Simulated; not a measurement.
# A computed series for KTaO3: point defects

The reference is a 20-atom supercell of KTaO3 in the cubic perovskite structure (space group Pm-3m, No. 221; a = 3.985 Å) at its relaxed geometry.

One neutral defect a cell, atoms relaxed at fixed cell.

Level of theory: DFT with PBEsol, PAW potentials and a 420 eV plane-wave cutoff, no SOC.

| variant | largest displacement of a host atom from its site in the perfect cell | pressure | gap of the supercell | total moment of the cell |
|---|---|---|---|---|
| perfect supercell | – | 0.0 GPa | 2.14 eV | – |
| Zr on a Ta site | 0.06 Å | 6.8 GPa | zero | 0.6 μB |
| Ta interstitial (started 1.99 Å from the nearest host atom) | 0.58 Å | 13.4 GPa | zero | 2.2 μB |
| Ta on a K site (antisite), symmetric start | 0.07 Å | -1.4 GPa | zero | 2.9 μB |
| Li interstitial (started 1.73 Å from the nearest host atom) | 0.28 Å | 4.1 GPa | zero | 0.0 μB |
| O on a K site (antisite) | 0.10 Å | -0.3 GPa | 0.88 eV | 3.0 μB |

The magnetic state is the one reached from the starting moments; the real material's order can differ, and small cells can't hold many antiferromagnetic ones. The cell is small, so the values are those of an ordered compound at a high defect concentration; dilute-limit values will differ. The mesh was chosen for an insulator and is coarse for the gapless case. Defects with a symmetric start kept the site's symmetry and may sit on a saddle; the others started slightly shaken. Spin-orbit coupling, missing from the scalar runs, can matter with Ta. Seeded moments were not kept for Li interstitial (started 1.73 Å from the nearest host atom). No Hubbard U is applied, and correlation can decide whether such a compound is a metal.
